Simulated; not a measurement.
**NbSi2: point defects**

Consider an 18-atom supercell of NbSi2 (space group P6_222, No. 180; a = 4.767 Å, c = 6.576 Å) at its relaxed geometry.

One neutral defect a cell, atoms relaxed at fixed cell.

The values are results of an electronic-structure code, PBEsol, PAW, cutoff 420 eV, without spin-orbit coupling, not measurements.

| case | largest displacement of a host atom from its site in the perfect cell | pressure |
|---|---|---|
| perfect supercell | – | 0.0 GPa |
| V on a Nb site | 0.06 Å | -3.7 GPa |
| Pb on a Si site, unshaken start | 0.16 Å | 8.8 GPa |
| Si on a Nb site (antisite) | 0.37 Å | 0.3 GPa |
| Nb on a Si site (antisite) | [?] | [?] |
| Al on a Si site | 0.07 Å | 2.0 GPa |

Problem. Complete the table.

Solution. 
- Nb on a Si site (antisite), largest displacement of a host atom from its site in the perfect cell: 0.76 Å
- Nb on a Si site (antisite), pressure: 6.6 GPa

The cell is small, so the values are those of an ordered compound at a high defect concentration; dilute-limit values will differ. Pb started with all atoms on the perfect cell's sites, in a supercell that leaves this defect no symmetry; the other defects started slightly shaken. V on a Nb site was started with a moment and ended non-magnetic. Spin-polarised in the final run: V on a Nb site; the other runs are not. An odd electron count without spin: Nb5Si13, Nb7Si11 and Nb6AlSi11.
